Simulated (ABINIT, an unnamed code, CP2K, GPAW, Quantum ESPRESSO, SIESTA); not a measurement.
**MoP (P-6m2, 2 atoms in the cell) computed with different codes at matched settings**

Self-consistent single point.

```yaml
crystal:
  lattice:
    - [3.23476, 0.00000, 0.00000]
    - [-1.61738, 2.80138, 0.00000]
    - [0.00000, 0.00000, 3.18228]
  atoms:
    - { symbol: Mo, position: [0.00000, 0.00000, 0.00000] }
    - { symbol: P, position: [0.33333, 0.66667, 0.50000] }
```

All programs got the same cell, k-point mesh and kind of occupations (in the unnamed code's words: kpoints.mp_grid.grid = 8 8 7; scf.occupations.method = fermi_dirac; scf.occupations.width = 0.0073 Ry); potentials, basis and cutoffs are each program's usual ones.

| code | model | pressure (GPa) | k-points | cutoff |
|---|---|---|---|---|
| ABINIT | PBE, PAW (JTH v2.0 PBE PAW) | 2.15 | 40 | 21 Ha |
| GPAW | PBE, GPAW PAW datasets PBE (gpaw-data 1.0.1) | 2.33 | 40 | 600 eV |
| SIESTA | GGA PBE, numerical atomic orbitals DZP, PseudoDojo PBE standard norm-conserving potentials (rewritten from UPF to PSML) | 1.91 | 232 | grid 350 Ry |
| unnamed code | PBE, default PAW files | 1.87 | 40 | default |
| CP2K | PBE, GPW, DZVP-MOLOPT-SR-GTH basis, GTH-PBE potentials (GTH_POTENTIALS) | 2.08 | 226 | grid 500 Ry |
| Quantum ESPRESSO | PBE, GBRV 1.5 ultrasoft (PBE) pseudopotentials | 1.60 | 40 | 40 Ry |

The spread over the programs that give each value: pressure within 0.73 GPa.

The starting cell comes from a database of computed structures (which also holds hypothetical and non-ambient phases and stackings), without a prior relaxation at this level. On the unnamed code's run: Spin polarisation is off; with an odd number of electrons in the cell that forces a metal, and a magnetic state may lie lower.

Task: Why do the programs differ, and what cannot be compared?

Result: Differences of this kind can come from the potentials, where these differ, and from what each basis and cutoff leave unconverged. The zero of total energies and Fermi levels follows the potentials and each program's conventions, so they are not compared here. SIESTA and CP2K use small atom-centred bases, whose incompleteness enters pressures, forces and empty levels differently from a plane-wave cutoff. The unnamed code's pressure is given at a fixed set of plane waves, as the other plane-wave codes print theirs; with its correction for the finite basis it is 1.91 GPa. The unnamed code's smearing width was typed in Ry to four decimals, so it matches the others to a few per cent. The programs reduce the same mesh by symmetry to different extents, which changes the work and not the result.

Left out of this page: Elk and FLEUR (not drawn, or without a comparable value).

The unnamed code is a program for electronic structure.

Keys are those of the unnamed code.
